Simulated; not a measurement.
Worked example: self-consistent single point of a (001) slab of FeCo (cut from a parent of space group no. 221; 8 atoms in the cell) in the unnamed code.

Level of theory: PBE (plane waves, PAW; the unnamed code).

```xyz
8
Lattice="2.8816 0.0000 0.0000 0.0000 2.8816 0.0000 0.0000 0.0000 21.9366" Properties=species:S:1:pos:R:3 pbc="T T T"
Fe     0.0000     0.0000     7.4196
Fe     0.0000     0.0000    10.2586
Fe     0.0000     0.0000    13.0976
Fe     0.0000     0.0000    15.9366
Co     1.4408     1.4408     6.0000
Co     1.4408     1.4408     8.8391
Co     1.4408     1.4408    11.6781
Co     1.4408     1.4408    14.5171
```

Reference input (self-consistent single point, DFT, PBE, plane waves, default PAW files): basis.ecutwfc = 420 eV; kpoints.mp_grid.grid = 8 8 1; hamiltonian.xc = pbe; hamiltonian.pseudopotentials = {kind: paw} (the program's default PAW files); magnetization.spin_polarized = true; scf.occupations.method = gaussian; scf.occupations.width = 0.136 eV. This run's input differs from it in these lines:

Unnamed-code input:
```diff
@@ -6,10 +6,10 @@
   atoms:
-    - { symbol: Fe, position: [0.00000000, 0.00000000, 0.33822900], spin: 4.0 }
-    - { symbol: Fe, position: [0.00000000, 0.00000000, 0.46764800], spin: 4.0 }
-    - { symbol: Fe, position: [0.00000000, 0.00000000, 0.59706600], spin: 4.0 }
-    - { symbol: Fe, position: [0.00000000, 0.00000000, 0.72648500], spin: 4.0 }
-    - { symbol: Co, position: [0.50000000, 0.50000000, 0.27351500], spin: 3.0 }
-    - { symbol: Co, position: [0.50000000, 0.50000000, 0.40293800], spin: 3.0 }
-    - { symbol: Co, position: [0.50000000, 0.50000000, 0.53235700], spin: 3.0 }
-    - { symbol: Co, position: [0.50000000, 0.50000000, 0.66177500], spin: 3.0 }
+    - { symbol: Fe, position: [0.00000000, 0.00000000, 0.33822900] }
+    - { symbol: Fe, position: [0.00000000, 0.00000000, 0.46764800] }
+    - { symbol: Fe, position: [0.00000000, 0.00000000, 0.59706600] }
+    - { symbol: Fe, position: [0.00000000, 0.00000000, 0.72648500] }
+    - { symbol: Co, position: [0.50000000, 0.50000000, 0.27351500] }
+    - { symbol: Co, position: [0.50000000, 0.50000000, 0.40293800] }
+    - { symbol: Co, position: [0.50000000, 0.50000000, 0.53235700] }
+    - { symbol: Co, position: [0.50000000, 0.50000000, 0.66177500] }
 basis:
@@ -21,4 +21,2 @@
   pseudopotentials: { kind: paw }
-magnetization:
-  spin_polarized: true
 scf:
```

Output (repeated stretches shortened):

```
SCF iter   1: F=—  HF=-38419.146138 eV  |F-HF|=—  |Δ(HF+E_count)|=         —  Δρ=7.12e-2  dr2=6.97e1  ethr=1.77e-3  ⟨swp⟩=6.7  Hψ=4366  notcnv=0
all-band conjugate gradients solve this SCF's bands
preconditioner: auto → LDOS
SCF iter   2: F=—  HF=-38418.890035 eV  |F-HF|=—  |Δ(HF+E_count)|=   2.56e-1  Δρ=3.49e-2  dr2=8.96e0  ethr=1.77e-3  ⟨swp⟩=2.3  Hψ=1501  notcnv=0  defer=23
   [... lines left out ...]
SCF iter  12: F=—  HF=-38418.985525 eV  |F-HF|=—  |Δ(HF+E_count)|=   1.79e-6  Δρ=1.76e-5  dr2=6.27e-7  ethr=2.04e-8  ⟨swp⟩=1.3  Hψ=1189  notcnv=0  defer=7
SCF iter  13: F=—  HF=-38418.985525 eV  |F-HF|=—  |Δ(HF+E_count)|=   1.44e-7  Δρ=9.70e-6  dr2=1.95e-7  ethr=4.75e-10  ⟨swp⟩=1.8  Hψ=1594  notcnv=0  defer=7
SCF iter  14: F=—  HF=-38418.985525 eV  |F-HF|=—  |Δ(HF+E_count)|=   5.48e-8  Δρ=8.04e-6  dr2=2.59e-7  ethr=7.58e-11  ⟨swp⟩=9.5  Hψ=4229  notcnv=0
SCF iter  15: F=-38418.985525 eV  HF=-38418.985525 eV  |F-HF|=8.40e-8  |Δ(HF+E_count)|=   1.60e-8  Δρ=4.59e-6  dr2=7.61e-8  ethr=7.58e-11  ⟨swp⟩=2.8  Hψ=3505  notcnv=0
SCF 1 converged in 15 iterations: F = -38418.985525 eV  dr2 = 7.61e-8
Free energy (F): -38418.985525 eV
Internal energy: -38418.651782 eV  (E = F + TS)
E sigma→0 (E₀):  -38418.818653 eV
Entropy (-TS):   -0.333743 eV (-41.718 meV/atom)
Fermi energy:    6.812211 eV
--- Forces (eV/Å), atoms counted from 1 ---
  atom   1  Fe     0.00000000     0.00000000    -0.43625871
  atom   2  Fe     0.00000000     0.00000000     0.22647929
  atom   3  Fe     0.00000000     0.00000000     0.07280140
  atom   4  Fe     0.00000000     0.00000000    -1.86839251
  atom   5  Co     0.00000000     0.00000000     1.43358710
  atom   6  Co    -0.00000000     0.00000000     0.13064141
  atom   7  Co     0.00000000     0.00000000    -0.21537442
  atom   8  Co     0.00000000     0.00000000     0.65639867
--- Stress (GPa, compression-positive) ---
      -14.428027       0.000000      -0.000000
        0.000000     -14.428027       0.000000
       -0.000000       0.000000     -11.402061
  P = ⅓ Tr σ = -13.4194 GPa (-134.194 kbar)
  The stress holds the Pulay correction. Without it, at fixed plane waves, as pw.x and ABINIT print it: P = -13.4717 GPa
```

The run converged in 15 iterations. 

The starting cell comes from a database of computed structures (which also holds hypothetical and non-ambient phases and stackings), without a prior relaxation at this level. The slab is cut from that crystal, and its faces are unrelaxed. Its lattice was rescaled in the plane by a random factor within 2.5 % of one. Spin polarisation is off, so this is the non-magnetic state and not the ground state: FeCo is ferromagnetic, and the spin-polarised reference input ends lower, at F = -38424.269 eV with 18.5 μB per cell. The forces and stress above also belong to the non-magnetic state. The two faces of this cut differ, and no dipole correction was used. Forces in this geometry exceed 1 eV/Å.
